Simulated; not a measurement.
Worked calculations on one periodic cell of amorphous Ga$_{28}$O$_{42}$: Ga28O42, 70 atoms, volume 917.7 Å³, made by a melt-quench on the CHGNet potential and relaxed with DFT. O atoms were pushed apart under 1.9 Å during the dynamics, to hinder bonds among them. It is a model cell: composition and starting density were chosen by hand, and all elements were melted together. Level of theory: PBE, scalar-relativistic without spin-orbit coupling (plane waves to 420 eV, PAW). Sampling: a 2×2×2 Γ-centred mesh; Fermi-Dirac width 0.02 eV; no spin polarisation. Its volume was relaxed, its shape was free, and it stands at a mean pressure of 0.1 GPa with stress components up to 0.2 GPa; the relaxation ran on the zone centre alone. Its density went from a set 4.56 to 4.75 g/cm³. The cell is small and was quenched far faster than a real film, so it is one sample of the glass.

Total energies at the same level (extrapolated to zero smearing): the glass cell -129772.039 eV at 0.1 GPa; beta Ga2O3, relaxed, -18540.1190 eV for 10 atoms.

Task: How much energy would crystallisation to that phase release at 0 K?

Result: Per atom: -129772.039/70 − (-18540.1190/10) = -1853.8863 − (-1854.0119) = +0.1256 eV. A formula unit has 5 atoms, so this is 5 × 0.1256 = 0.628 eV, or 61 kJ/mol (1 eV = 96.485 kJ/mol). Read it as an upper bound for a slowly cooled glass; no measured value is set beside it.

Task: Count formal charges (Ga +3, O -2). What does the count lead one to expect at the Fermi level, and what does the calculation give?

Result: 28 × (+3) + 42 × (-2) = 0. The charges balance, so the anion-derived valence states can be full and a gap can open. On this mesh the highest filled and lowest empty level lie 1.53 eV apart, the PBE gap of this cell.
